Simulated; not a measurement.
Step 4 of the relaxation of Cr on the Ga site + N vacancy in wurtzite GaN, charge 0: positions (Å) and forces (eV/Å). Calculation: PBE, PAW (plane waves to 420 eV). 2×2×2 shifted k-points, spin-polarised from a moment of 4 μB. The relaxation began from host sites, with small random moves.

```
95
Lattice="9.6554 0.0000 0.0000 0.0000 11.1491 0.0000 0.0000 0.0000 10.4862" Properties=species:S:1:pos:R:3:forces:R:3 pbc="T T T"
Cr     0.0003     2.0096     5.1284   -0.0183   -0.2138   -0.0567
Ga    -0.0009     3.7430     2.6895   -0.0014    0.0324   -0.0639
Ga     1.6284     0.9319     2.6425   -0.0230    0.0049   -0.0050
Ga     1.5606     4.5867     5.2175    0.0209   -0.0026    0.0102
N     -0.0009     1.8770     2.0325    0.0014    0.0092    0.0209
N      1.6255     0.9394     4.6120    0.0466    0.0242    0.0678
N      1.6023     4.6473     1.9895    0.0084    0.0097    0.0088
Ga    -0.0013     1.8700    10.5066   -0.0022    0.0050   -0.0252
Ga    -0.0018     3.7081     7.8599   -0.0009   -0.0285   -0.0452
Ga     1.5916     0.9451     7.8416    0.0004    0.0051   -0.0193
Ga     1.6036     4.6472    10.4887   -0.0068   -0.0052    0.0008
N     -0.0022     1.8759     7.1564    0.0067    0.0250   -0.0077
N     -0.0016     3.7172     9.8441    0.0005    0.0032   -0.0018
N      1.5984     0.9409     9.8383   -0.0090   -0.0021    0.0045
N      1.6001     4.6454     7.2085    0.0114    0.0048   -0.0028
Ga    -0.0012     7.4275     5.2459   -0.0027    0.0143    0.0050
Ga    -0.0006     9.2992     2.6276   -0.0047    0.0040    0.0008
Ga     1.6067     6.5099     2.6299    0.0028    0.0081   -0.0118
Ga     1.6014    10.2344     5.2511   -0.0034    0.0428   -0.0066
N     -0.0011     7.4386     1.9790    0.0012   -0.0032    0.0010
N     -0.0012     9.2898     4.6010    0.0002   -0.0107    0.0016
N      1.5990     6.4776     4.6028   -0.0099   -0.0209   -0.0026
N      1.6082    10.2291     1.9782    0.0012    0.0071    0.0083
Ga    -0.0014     7.4372    10.4890   -0.0003    0.0008   -0.0006
Ga    -0.0014     9.2970     7.8676   -0.0019    0.0035    0.0001
Ga     1.6048     6.5047     7.8603   -0.0016    0.0003    0.0010
Ga     1.6064    10.2292    10.4856   -0.0005    0.0050    0.0051
N     -0.0015     7.4377     7.2210   -0.0001   -0.0019   -0.0014
N     -0.0015     9.2945     9.8443    0.0011    0.0005    0.0035
N      1.6061     6.5034     9.8412    0.0022    0.0025   -0.0002
N      1.6069    10.2252     7.2252   -0.0005   -0.0047    0.0027
Ga     3.2230     1.8567     5.2470   -0.0268   -0.0148    0.0073
Ga     3.2224     3.7170     2.6216    0.0021   -0.0007    0.0035
Ga     4.8267     0.9312     2.6237    0.0023   -0.0003    0.0057
Ga     4.8264     4.6552     5.2480    0.0023    0.0059    0.0060
N      3.2210     1.8639     1.9689   -0.0036    0.0005    0.0061
N      3.2250     3.7154     4.5926    0.0123    0.0154   -0.0027
N      4.8264     0.9235     4.5963   -0.0003    0.0042    0.0057
N      4.8267     4.6518     1.9719   -0.0019   -0.0030    0.0019
Ga     3.2156     1.8614    10.4796   -0.0007   -0.0015    0.0098
Ga     3.2150     3.7173     7.8591    0.0024   -0.0052   -0.0076
Ga     4.8257     0.9282     7.8668    0.0032   -0.0013   -0.0069
Ga     4.8262     4.6519    10.4833    0.0006   -0.0032   -0.0016
N      3.2208     1.8607     7.2221    0.0075    0.0041    0.0109
N      3.2142     3.7234     9.8391   -0.0005    0.0010    0.0008
N      4.8262     0.9303     9.8416   -0.0011    0.0025    0.0009
N      4.8260     4.6508     7.2214   -0.0010   -0.0016   -0.0011
Ga     3.2108     7.4231     5.2478    0.0119    0.0055    0.0031
Ga     3.2158     9.2939     2.6284   -0.0024    0.0016    0.0030
Ga     4.8266     6.5084     2.6237    0.0005   -0.0003   -0.0002
Ga     4.8260    10.2134     5.2428    0.0038    0.0038   -0.0005
N      3.2149     7.4352     1.9789   -0.0002   -0.0042   -0.0023
N      3.2101     9.2829     4.6024    0.0000   -0.0074   -0.0001
N      4.8263     6.5061     4.5983   -0.0008    0.0001   -0.0015
N      4.8267    10.2211     1.9797   -0.0010   -0.0044   -0.0033
Ga     3.2146     7.4370    10.4885    0.0009   -0.0004   -0.0002
Ga     3.2150     9.2955     7.8665   -0.0025    0.0055   -0.0063
Ga     4.8260     6.5088     7.8689    0.0013   -0.0023   -0.0057
Ga     4.8261    10.2215    10.4906    0.0033    0.0034   -0.0004
N      3.2150     7.4338     7.2223   -0.0037   -0.0007   -0.0014
N      3.2153     9.2954     9.8433   -0.0034   -0.0007    0.0009
N      4.8263     6.5109     9.8433   -0.0010   -0.0009    0.0007
N      4.8261    10.2193     7.2197   -0.0006    0.0015    0.0014
Ga     6.4298     1.8561     5.2474    0.0339   -0.0112    0.0049
Ga     6.4310     3.7174     2.6221   -0.0024   -0.0056    0.0051
Ga     8.0257     0.9321     2.6426    0.0170    0.0034    0.0059
Ga     8.0919     4.5872     5.2190   -0.0222   -0.0062    0.0039
N      6.4327     1.8641     1.9694    0.0008   -0.0008    0.0041
N      6.4285     3.7152     4.5932   -0.0169    0.0159   -0.0037
N      8.0283     0.9391     4.6132   -0.0416    0.0379    0.0576
N      8.0508     4.6476     1.9899   -0.0035    0.0071    0.0104
Ga     6.4367     1.8617    10.4799    0.0045   -0.0032    0.0113
Ga     6.4369     3.7175     7.8594   -0.0015   -0.0079   -0.0078
Ga     8.0601     0.9451     7.8416   -0.0038    0.0029   -0.0167
Ga     8.0489     4.6473    10.4893    0.0073   -0.0057   -0.0030
N      6.4307     1.8608     7.2224   -0.0046    0.0020    0.0117
N      6.4384     3.7236     9.8393   -0.0005    0.0008    0.0017
N      8.0540     0.9411     9.8387    0.0095   -0.0029    0.0013
N      8.0516     4.6458     7.2094   -0.0067    0.0026   -0.0019
Ga     6.4416     7.4228     5.2480   -0.0079    0.0092    0.0029
Ga     6.4377     9.2941     2.6285    0.0029    0.0009    0.0040
Ga     8.0467     6.5102     2.6301   -0.0060    0.0067   -0.0107
Ga     8.0515    10.2342     5.2510    0.0010    0.0415   -0.0038
N      6.4384     7.4354     1.9791   -0.0005   -0.0049   -0.0027
N      6.4423     9.2826     4.6026    0.0027   -0.0041   -0.0004
N      8.0539     6.4773     4.6032    0.0104   -0.0153   -0.0038
N      8.0456    10.2292     1.9783   -0.0028    0.0053    0.0088
Ga     6.4379     7.4371    10.4887    0.0000    0.0020    0.0008
Ga     6.4372     9.2956     7.8663    0.0051    0.0054   -0.0032
Ga     8.0476     6.5050     7.8609    0.0009    0.0014   -0.0010
Ga     8.0461    10.2293    10.4855   -0.0001    0.0053    0.0062
N      6.4372     7.4337     7.2225    0.0035   -0.0009   -0.0018
N      6.4372     9.2954     9.8433    0.0024   -0.0004    0.0010
N      8.0464     6.5035     9.8417   -0.0009    0.0018   -0.0006
N      8.0456    10.2250     7.2254   -0.0009   -0.0040    0.0016
```

The cell's energy here lies 0.006 eV above the relaxed end, reached after 7 steps.
